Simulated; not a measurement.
```yaml
crystal:
  lattice:
    - [0.00000, 2.73618, 2.77722]
    - [2.73618, 0.00000, 2.77722]
    - [2.73618, 2.73618, 0.00000]
  atoms:
    - { symbol: Mg, position: [0.00000, 0.00000, 0.00000] }
    - { symbol: Se, position: [0.50000, 0.50000, 0.50000] }
```

No spin polarisation.

The values are results of r2SCAN, no spin-orbit coupling, not measurements. Γ-centred 10×10×10 mesh, Fermi–Dirac width 0.05 eV.

Problem. Predict the space group, valence-band top at Γ, hole mass and smallest direct gap.

Solution. Space group: I4/mmm (No. 139)
Valence-band top at Γ (three highest levels, from the VBM): 0.00, -0.07, -0.07 eV
Hole mass: 0.19 mₑ along z, 0.82 mₑ across (at Γ)
Smallest direct gap: 3.29 eV

The cells carry an imposed strain or load. Effective masses come from finite differences of ±0.01 Å⁻¹. Whether these cells are dynamically stable was not tested. The cell was made from MgSe in the rock salt structure (space group Fm-3m, No. 225) by this change: uniaxial strain ε_zz = +1.50 %.
